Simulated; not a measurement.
Input and output of a zone-centre phonon calculation for K₂Te (Fm-3m, 3 atoms in the cell).

Computed with LDA (PW92), default PAW files made with PBE (plane waves).

```yaml
crystal:
  lattice:
    - [0.00000, 4.07073, 4.07073]
    - [4.07073, 0.00000, 4.07073]
    - [4.07073, 4.07073, 0.00000]
  atoms:
    - { symbol: K, position: [0.75000, 0.75000, 0.75000] }
    - { symbol: K, position: [0.25000, 0.25000, 0.25000] }
    - { symbol: Te, position: [0.00000, 0.00000, 0.00000] }
```

Reference input (self-consistent single point, DFT, LDA (PW92), plane waves, default PAW files made with PBE): basis.ecutwfc = 420 eV; kpoints.mp_grid.grid = 5 5 5; hamiltonian.xc = lda; hamiltonian.pseudopotentials = {kind: paw} (the program's default PAW files); scf.occupations.method = fixed. This run's input differs from it in these lines:

Input:
```diff
@@ -14,3 +14,3 @@
   mp_grid:
-    grid: [5, 5, 5]
+    grid: [10, 10, 10]
 hamiltonian:
@@ -22,6 +22,6 @@
     method: fixed
-output:
-  forces: true
-  eigenvalues: true
-  stress: true
+phonons:
+  method: dfpt
+  dielectric: true
+  rigid_motions: translations
```

Output, abridged:

```
SCF iter   1: F=—  HF=-9822.794132 eV  |F-HF|=—  |Δ(HF+E_count)|=         —  Δρ=4.31e-3  dr2=1.21e-2  ethr=1.77e-3  ⟨swp⟩=5.3  Hψ=15902  notcnv=0  defer=323
all-band conjugate gradients solve this SCF's bands
preconditioner: auto → none
SCF iter   2: F=—  HF=-9822.790845 eV  |F-HF|=—  |Δ(HF+E_count)|=   3.29e-3  Δρ=2.08e-3  dr2=2.29e-3  ethr=3.56e-5  ⟨swp⟩=2.3  Hψ=6304  notcnv=0  defer=335
   [... lines left out ...]
SCF iter   5: F=—  HF=-9822.790460 eV  |F-HF|=—  |Δ(HF+E_count)|=   3.46e-6  Δρ=1.44e-5  dr2=1.57e-7  ethr=2.60e-8  ⟨swp⟩=2.1  Hψ=6453  notcnv=0  defer=66
SCF iter   6: F=—  HF=-9822.790460 eV  |F-HF|=—  |Δ(HF+E_count)|=   1.77e-7  Δρ=3.31e-6  dr2=7.29e-9  ethr=4.63e-10  ⟨swp⟩=2.0  Hψ=6497  notcnv=0  defer=19
SCF iter   7: F=—  HF=-9822.790460 eV  |F-HF|=—  |Δ(HF+E_count)|=   4.48e-9  Δρ=6.95e-7  dr2=3.88e-10  ethr=2.14e-11  ⟨swp⟩=2.0  Hψ=6498  notcnv=0  defer=19
SCF iter   8: F=-9822.790460 eV  HF=-9822.790460 eV  |F-HF|=3.64e-12  |Δ(HF+E_count)|=  2.02e-10  Δρ=4.24e-8  dr2=3.33e-12  ethr=1.00e-12  ⟨swp⟩=9.5  Hψ=23488  notcnv=0
SCF 1 converged in 8 iterations: F = -9822.790460 eV  dr2 = 3.33e-12
DFPT response loops at Γ: preconditioner auto → none (the input reference at scf.mixing.eps_inf says where Resta's filter doesn't serve); β = 0.50 …
── the response to a field inside a basis, on 10×10×10 k-points: an SCF that follows is theirs, and a resumed run solves both again ──
Crystal: 3 atoms, lattice volume = 134.911 Å³
Bands: 18, of which v1, the nominal top of the filled ones, is band 17 counted from 1 (16 counted from 0)
k-points: 110 of 1000 (irreducible under 12 space group operations)
Initial density: handed on by an earlier stage of this run
Initial wavefunctions: pseudopotential atomic-orbital guess (no wavefunctions were taken with the density)
Eigensolver: Dense (110 Hₖ)
   [... lines left out ...]
Free energy (F): -9822.790460 eV
Fermi energy:    2.316357 eV
   [... lines left out ...]
      ω (cm⁻¹)  modes    IR ((D/Å)²/amu)
         97.31      2             3.5013
        104.63      3             0.0000
        131.05      1             1.7507
  optical modes at Γ + LO–TO along q̂ = [0.0000, 0.0000, 1.0000]:
      ω (cm⁻¹)  modes    IR ((D/Å)²/amu)
         97.31      2             3.5013
        104.63      3             0.0000
        131.05      1             1.7507
```

The run converged, with 11 SCF iterations in all over its two SCFs.

Summary of the result:
```
Quantity                                                                                                              Result
----------------------------------------------------------------------------------------  ----------------------------------
Free energy E − TS (on the zero of these files)                                                                -9822.7905 eV
Top of the valence band (on the code's own zero)                                                                     2.32 eV
Gap on the k-point mesh                                                                                              1.97 eV
Zone-centre frequencies (cm⁻¹; negative means imaginary)                                  0, 0, 0, 97, 97, 97, 105, 105, 105
ε∞ at this k-point mesh, which may be far from converged in small-gap cells (xx, yy, zz)                    3.59, 3.59, 3.59
Born charges at this mesh (mean of the diagonal, e)                                                 K 0.96, K 0.96, Te -1.92
```

The starting cell comes from a database of computed structures (which also holds hypothetical and non-ambient phases and stackings), without a prior relaxation at this level. Its lattice was rescaled by up to half a per cent. Spin-orbit coupling is off. The frequencies listed for the zone centre hold no LO-TO term.

Cost on one core of a shared machine: roughly 5 min.
